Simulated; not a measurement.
Relaxed 32-atom cells of (Si,Sn) in the diamond type, of low symmetry and near-random order, with the end members in the same type and cell. Here −b is the interaction parameter Ω of a regular solution. Left out are ordered cells and the most strongly sheared ones; one cell stands for each fraction.

Computed with PBE (plane waves to 420 eV, PAW). Scalar-relativistic, without spin–orbit coupling.

| cell | fraction of Sn | mixing enthalpy (meV a mixed site) |
|---|---|---|
| Si | 0 | 0 |
| SnSi7 | 0.1250 | 64 |
| SnSi3 | 0.2500 | 105 |
| Sn3Si5 | 0.3750 | 127 |
| SnSi | 0.5000 | 141 |
| Sn19Si13 | 0.5938 | 127 |
| Sn5Si3 | 0.6250 | withheld |
| Sn | 1 | 0 |

Task: Fit y = y0 + (y1 − y0) x − b x (1 − x), with y0 and y1 the end rows to the rows shown by least squares, with x the second column and y the third, and predict the withheld row.

Result: The fit gives b = -549, with a root-mean-square miss of 3.1 on the rows shown. At x = 0.6250 it predicts 129; the run gives 119, a miss of +10. This cell relaxed to a clearly distorted shape, with some atoms far from their diamond sites, so the miss needn't reflect the composition alone.
